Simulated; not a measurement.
**A self-consistent single point of a (110) slab of TiSi2 (cut from a parent of space group no. 63; 12 atoms in the cell) with the program**

Method of the run: PBE, PAW files (plane waves).

This input was run:

Input:
```yaml
crystal:
  lattice:
    - [3.580144, 0.000000, 0.000000]
    - [0.000000, 7.015288, 0.000000]
    - [0.000000, 0.000000, 18.175400]
  atoms:
    - { symbol: Si, position: [0.250000, 0.772631, 0.352014] }
    - { symbol: Si, position: [0.750000, 0.554505, 0.330117] }
    - { symbol: Si, position: [0.250000, 0.067228, 0.481954] }
    - { symbol: Si, position: [0.750000, 0.132229, 0.388107] }
    - { symbol: Si, position: [0.250000, 0.644951, 0.539939] }
    - { symbol: Si, position: [0.750000, 0.426826, 0.518046] }
    - { symbol: Si, position: [0.250000, 0.939549, 0.669883] }
    - { symbol: Si, position: [0.750000, 0.004549, 0.576037] }
    - { symbol: Ti, position: [0.250000, 0.406655, 0.415650] }
    - { symbol: Ti, position: [0.750000, 0.792802, 0.454411] }
    - { symbol: Ti, position: [0.250000, 0.278975, 0.603580] }
    - { symbol: Ti, position: [0.750000, 0.665123, 0.642335] }
basis:
  ecutwfc: 30.9 Ry
kpoints:
  mp_grid: { grid: [9, 5, 1] }
hamiltonian:
  xc: pbe
  pseudopotentials: { paw: { folder: ./paw }, kind: paw }
efield:
  axis: 3
  dipole_correction: true
scf:
  occupations: { method: gaussian, width: 0.0147 Ry }
output:
  forces: true
  eigenvalues: true
```

Output, abridged:

```
WARN dft: RAYON_NUM_THREADS=1 ignored (pool sized by the plan → 1); use --threads N
Pseudopotentials: kind: paw
Pseudopotential: Si, paw, valence charge 4
Pseudopotential: Ti, paw, valence charge 12
Crystal: 12 atoms, lattice volume = 456.489 Å³
Basis set: ecut = 420.4159175005146 eV, 8917 PW (Γ), exchange–correlation on 48×96×250 points (8 copies of the dense FFT grid, shifted against one another)
Bands: 52, of which v1, the nominal top of the filled ones, is band 40 counted from 1 (39 counted from 0)
Symmetry: 2 space group operations
Space group: Pm (ITA 6), of the structure as read, at distance tolerance 7.7e-5 Å
k-points: 15 of 45 (time reversal used)
Initial density: superposition of atomic densities (neutral atoms: chi_scale 0, normalization atom)
Initial wavefunctions: pseudopotential atomic-orbital guess
Eigensolver: davidson
Functional: x = pbe(κ = 0.804, μ = 0.2195149727645171), c = pbe(β = 0.06672455060314922)
SCF iter   1: F=—  HF=-15089.580286 eV  |F-HF|=—  |Δ(HF+E_count)|=         —  Δρ=3.47e-2  dr2=3.45e1  ethr=3.10e-3  p=-0.000 e·Å  D=-7.50e-8 V/Å  ΔV_dip=0.00 eV  dr2_dipole=3.04e0  V_vac-E_F(+/−)=7.23/7.23 eV  ⟨swp⟩=9.5  Hψ=4500  notcnv=0
all-band conjugate gradients solve this SCF's bands
efield: sawtooth ramp at fractional position 0.9500 (placed from the atoms, in the widest stretch of the axis that holds none …
preconditioner: auto → LDOS
SCF iter   2: F=—  HF=-15086.481003 eV  |F-HF|=—  |Δ(HF+E_count)|=    3.10e0  Δρ=3.00e-2  dr2=1.97e1  ethr=3.10e-3  p=0.176 e·Å  D=6.99e-2 V/Å  ΔV_dip=-1.27 eV  dr2_dipole=5.77e0  V_vac-E_F(+/−)=3.84/5.11 eV  ⟨swp⟩=4.3  Hψ=2103  notcnv=0  defer=45
SCF iter   3: F=—  HF=-15085.433536 eV  |F-HF|=—  |Δ(HF+E_count)|=    1.05e0  Δρ=6.24e-3  dr2=1.29e0  ethr=3.10e-3  p=0.075 e·Å  D=2.96e-2 V/Å  ΔV_dip=-0.54 eV  dr2_dipole=2.83e-1  V_vac-E_F(+/−)=4.97/5.51 eV  ⟨swp⟩=3.6  Hψ=1781  notcnv=0  defer=38
SCF iter   4: F=—  HF=-15085.337293 eV  |F-HF|=—  |Δ(HF+E_count)|=   9.62e-2  Δρ=2.03e-3  dr2=5.62e-2  ethr=1.62e-3  p=0.097 e·Å  D=3.86e-2 V/Å  ΔV_dip=-0.70 eV  dr2_dipole=2.29e-3  V_vac-E_F(+/−)=4.51/5.21 eV  ⟨swp⟩=1.9  Hψ=879  notcnv=0  defer=38
SCF iter   5: F=—  HF=-15085.328566 eV  |F-HF|=—  |Δ(HF+E_count)|=   8.73e-3  Δρ=1.19e-3  dr2=2.08e-2  ethr=7.02e-5  p=0.097 e·Å  D=3.86e-2 V/Å  ΔV_dip=-0.70 eV  dr2_dipole=4.12e-3  V_vac-E_F(+/−)=4.40/5.10 eV  ⟨swp⟩=3.8  Hψ=1694  notcnv=0  defer=38
SCF iter   6: F=—  HF=-15085.328353 eV  |F-HF|=—  |Δ(HF+E_count)|=   2.13e-4  Δρ=5.15e-4  dr2=4.65e-3  ethr=2.61e-5  p=0.097 e·Å  D=3.86e-2 V/Å  ΔV_dip=-0.70 eV  dr2_dipole=1.11e-3  V_vac-E_F(+/−)=4.37/5.07 eV  ⟨swp⟩=1.5  Hψ=757  notcnv=0  defer=38
SCF iter   7: F=—  HF=-15085.328382 eV  |F-HF|=—  |Δ(HF+E_count)|=   2.91e-5  Δρ=1.60e-4  dr2=3.71e-4  ethr=5.81e-6  p=0.097 e·Å  D=3.83e-2 V/Å  ΔV_dip=-0.70 eV  dr2_dipole=5.92e-5  V_vac-E_F(+/−)=4.36/5.05 eV  ⟨swp⟩=1.2  Hψ=753  notcnv=0  defer=38
SCF iter   8: F=—  HF=-15085.328443 eV  |F-HF|=—  |Δ(HF+E_count)|=   6.05e-5  Δρ=4.09e-5  dr2=1.39e-5  ethr=4.64e-7  p=0.097 e·Å  D=3.83e-2 V/Å  ΔV_dip=-0.70 eV  dr2_dipole=1.37e-6  V_vac-E_F(+/−)=4.35/5.04 eV  ⟨swp⟩=2.1  Hψ=1090  notcnv=0  defer=38
SCF iter   9: F=—  HF=-15085.328482 eV  |F-HF|=—  |Δ(HF+E_count)|=   3.96e-5  Δρ=1.16e-5  dr2=1.12e-6  ethr=1.74e-8  p=0.097 e·Å  D=3.84e-2 V/Å  ΔV_dip=-0.70 eV  dr2_dipole=3.23e-7  V_vac-E_F(+/−)=4.35/5.04 eV  ⟨swp⟩=3.2  Hψ=1470  notcnv=0  defer=38
SCF iter  10: F=—  HF=-15085.328483 eV  |F-HF|=—  |Δ(HF+E_count)|=   1.05e-6  Δρ=5.09e-6  dr2=2.44e-7  ethr=1.39e-9  p=0.097 e·Å  D=3.85e-2 V/Å  ΔV_dip=-0.70 eV  dr2_dipole=5.72e-9  V_vac-E_F(+/−)=4.34/5.05 eV  ⟨swp⟩=2.5  Hψ=1393  notcnv=0  defer=38
SCF iter  11: F=-15085.328483 eV  HF=-15085.328483 eV  |F-HF|=2.85e-9  |Δ(HF+E_count)|=   9.21e-8  Δρ=1.82e-6  dr2=2.41e-8  ethr=1.25e-10  p=0.097 e·Å  D=3.85e-2 V/Å  ΔV_dip=-0.70 eV  dr2_dipole=2.83e-9  V_vac-E_F(+/−)=4.34/5.05 eV  ⟨swp⟩=22.1  [...]
WARN: efield: at this solve's end the planar-averaged density reaches 2.72e-5 e/Å³ inside the ramp window [0.8950, 0.1050] (bound 1e-5 e/Å³) …
SCF 1 converged in 11 iterations: F = -15085.328483 eV  dr2 = 2.41e-8
SCF converged after 11 iterations
Free energy (F): -15085.328483 eV
Harris-Foulkes:  -15085.328483 eV  (|F-HF|=2.85e-9)
Internal energy: -15085.116495 eV  (E = F + TS)
E sigma→0 (E₀):  -15085.222489 eV
Entropy (-TS):   -0.211988 eV (-17.666 meV/atom)
Fermi energy:    1.834875 eV
Dipole field:    D = 0.038596 V/Å  (p = 0.097368 e·Å, saw-weighted, corrected)
Work function:   Φ+ = 4.3438 eV   Φ− = 5.0456 eV
Levels:          The Fermi level and band energies are counted from a zero that moves with the ramp; work functions are not
Vacuum region:   at the solve's end the planar-averaged density reaches 2.72e-5 e/Å³ inside the ramp window [0.8950, 0.1050] (bound 1e-5 e/Å³)
--- Per-component energies (eV) ---
  E_band       = -1292.775175
  E_kinetic    = 1448.333634
  E_local      = -32103.305595  (includes V_loc(G=0)·N_el)
  E_nonlocal   = 424.520773
  E_hartree    = 15303.843710
  E_xc         = -917.199754
  E_vxc        = -964.987518  (∫ρ·V_xc dr)
  E_paw        = -8258.789598  (= ΣΔE_a)
  E_vpaw       = -704.454792  (= ΣTr[D̂ρ^β])
  E_aug_tail   = 0.000006  (compensation charges beyond the density's cutoff)
  E_efield     = 0.001879  (sawtooth field / dipole correction)
  E_vefield    = -0.568739  (∫n·V_field dr)
  E_ewald      = 9017.478451
  E_smearing   = -0.211988  (= −TS)
  E_closure    = 0.000000  (closes the sum)
  Σ components = -15085.328483   (vs F -15085.328483, Δ=0.00e0)
--- Forces (eV/Å), atoms counted from 1 ---
  atom   1  Si     0.00000000    -0.04197219    -0.79124799
  atom   2  Si     0.00000000     0.79417566    -0.45684052
  atom   3  Si     0.00000000     0.20820779    -0.49171698
  atom   4  Si     0.00000000    -0.31558459     0.08745882
  atom   5  Si     0.00000000     0.27243650     0.48035502
  atom   6  Si     0.00000000    -0.36667027     0.05147225
  atom   7  Si     0.00000000     0.04349363    -0.29081598
  atom   8  Si     0.00000000    -0.09146397     0.78936807
  atom   9  Ti     0.00000000    -0.15375226     1.02727325
  atom  10  Ti     0.00000000    -0.57828448     0.45572011
  atom  11  Ti     0.00000000     0.02896287    -0.17074284
  atom  12  Ti     0.00000000     0.20044131    -0.69026768
  max |Σ_I F_I| component: 1.55e-5 eV/Å
--- Band table (eV; the first three rows and the last of 15) ---
  k-point 0: bands = ["-55.1905", "-54.9995", "-54.8185", "-54.6687", "-31.6677", "-31.3902", "-31.3677", "-31.3636", "-31.2653", "-31.2004", "-31.1783", "-31.1079", "-31.0862", "-31.0133", "-30.9731", "-30.9548", "-10.1061", "-8.3653", "-8.2847", [...]
  k-point 1: bands = ["-55.1905", "-54.9995", "-54.8185", "-54.6687", "-31.6677", "-31.3900", "-31.3676", "-31.3636", "-31.2653", "-31.2007", "-31.1784", "-31.1074", "-31.0861", "-31.0135", "-30.9731", "-30.9552", "-10.0018", "-8.6118", "-8.2923", [...]
  k-point 2: bands = ["-55.1905", "-54.9995", "-54.8185", "-54.6687", "-31.6677", "-31.3898", "-31.3673", "-31.3636", "-31.2654", "-31.2012", "-31.1785", "-31.1066", "-31.0861", "-31.0137", "-30.9732", "-30.9558", "-9.7136", "-9.1451", "-8.1538", [...]
  k-point 14: bands = ["-55.1876", "-54.9967", "-54.8152", "-54.6656", "-31.6625", "-31.4144", "-31.3784", "-31.3713", "-31.3047", "-31.1976", "-31.1719", "-31.1446", "-31.1020", "-31.0199", "-31.0075", "-30.9536", "-7.6168", "-7.1650", "-6.4232", [...]
```

The run converged in 11 iterations.

The starting cell comes from a database of computed structures (which also holds hypothetical and non-ambient phases and stackings), without a prior relaxation at this level. The slab is cut from that crystal, and its faces are unrelaxed. Its lattice was rescaled in the plane by a random factor within 2.5 % of one. Spin polarisation is off. Forces in this geometry exceed 1 eV/Å.
